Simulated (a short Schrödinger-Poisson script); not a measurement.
**Gated Al0.25Ga0.75N/GaN polarisation-induced gas**

Structure: gated Al0.25Ga0.75N/GaN polarisation-induced gas, at 300 K.

```csv
layer,material,thickness (nm),Na (cm⁻³)
1,Al0.25Ga0.75N,10,-
2,GaN,6000,3e15
```

Constants are typed, rounded textbook-type inputs, not results; the design itself was drawn at random and stands for no fabricated device. Al0.25Ga0.75N: permittivity 9.35, conduction-band edge (eV) 0.336, gap (eV) 3.91, electron mass (mₑ) 0.23, Nv at 300 K (cm⁻³) 4.6e19. GaN: permittivity 9.5, conduction-band edge (eV) 0, gap (eV) 3.43, Nv at 300 K (cm⁻³) 4.6e19.

Channel valleys (confinement mass, in-plane density-of-states mass, number): Γ 0.2, 0.2, 1. At the gate the conduction-band edge of layer 1 lies 1.17 eV − eVg above the Fermi level of the channel; the field vanishes at the back. Sheet of polarisation charge: +1.2e13 e/cm² at 10 nm from the gate. The barrier under the gate holds no holes. Gaps are held at their typed values at every temperature. Mesh 0.08 nm at interfaces.

Solved with a short Schrödinger-Poisson script written for these runs: 1D Poisson equation in equilibrium, electrons quantum, Hartree plus LDA exchange-correlation (BenDaniel-Duke, 40 states a valley, the channel's in-plane mass for all, wave functions free to enter the barrier), parabolic valleys, classical holes, full ionisation, no traps, pinning or gate leakage.

| Vg (V) | electrons (cm⁻²) | in the channel layer | C (μF/cm²) | Γ E0 (meV) | Γ E1 (meV) |
|---|---|---|---|---|---|
| 0.5 | 8.64e12 | 7.86e12 | 0.766 | -92.6 | 26.2 |
| 0.35 | 7.92e12 | 7.29e12 | 0.760 | -84.7 | 29.3 |
| 0.2 | 7.21e12 | 6.70e12 | 0.755 | -76.7 | 32.4 |
| 0.05 | 6.51e12 | 6.10e12 | 0.749 | -68.6 | 35.5 |
| -0.1 | 5.81e12 | 5.49e12 | 0.743 | -60.4 | 38.6 |
| -0.25 | 5.12e12 | 4.87e12 | 0.737 | -51.9 | 41.8 |
| -0.4 | 4.43e12 | 4.25e12 | 0.730 | -43.1 | 45.2 |
| -0.55 | 3.75e12 | 3.62e12 | 0.721 | -33.9 | 48.7 |
| -0.7 | 3.08e12 | 2.99e12 | 0.710 | -24.0 | 52.6 |
| -0.85 | 2.42e12 | 2.37e12 | 0.696 | -13.2 | 57.1 |
| -1 | 1.78e12 | 1.75e12 | 0.677 | -0.7 | 62.6 |
| -1.15 | 1.16e12 | 1.15e12 | 0.644 | 14.8 | 70.4 |
| -1.3 | 5.85e11 | 5.79e11 | 0.580 | 37.0 | 83.9 |
| -1.45 | 1.21e11 | 1.20e11 | 0.360 | 82.2 | 119.6 |
| -1.6 | 1.00e9 | 9.96e8 | 0.0144 | 208.1 | 241.1 |
| -1.75 | 3.12e6 | 3.11e6 | 0.00838 | 357.7 | 389.7 |

Gate voltages with under 1e6 electrons/cm² are left out.

Subbands count from the Fermi level.
